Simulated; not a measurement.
AlSb under load (space group F-43m), r2SCAN with spin-orbit coupling, rigid bands. Condition of this run: hydrostatic pressure -2 GPa (the target of the relaxation). Band gap 1.35 eV, N_c = 4.69e19 cm⁻³ and N_v = 1.31e19 cm⁻³ at 300 K, conductivity masses of 0.310 mₑ (electrons) and 0.404 mₑ (holes). Take k_BT = 0.02585 eV.

Q: Find the intrinsic carrier density and the intrinsic Fermi level.

A: n_i = √(N_c N_v) exp(−E_g/2k_BT) = 2.48e19 × exp(−26.11) = 1.1e8 cm⁻³. The level lies (k_BT/2) ln(N_v/N_c) = -16 meV from mid-gap (positive towards the conduction band). Each 0.1 eV added to the gap lowers n_i by a factor of 6.9.

Q: A film of it is 2 nm thick. Estimate the confinement energies in an infinite well.

A: ħ²π²/(2m t²) = 0.376 eV·nm²/(m/mₑ × t²) gives 303 meV for electrons and 233 meV for holes, so the gap would widen to about 1.89 eV. Finite barriers and nonparabolic bands lower this, and with several valleys or bands the heaviest mass along the normal sets the lowest level, not this average.

Q: What built-in voltage has an abrupt junction with N_A = 1e17 and N_D = 1e17 cm⁻³, all dopants ionised?

A: V_bi = E_g/e − (k_BT/e) ln(N_c N_v/(N_A N_D)) = 1.35 − 0.02585 × 11.03 = 1.06 V, for the computed gap.

Rigid bands with the computed gap; masses take one relaxation time for all states.
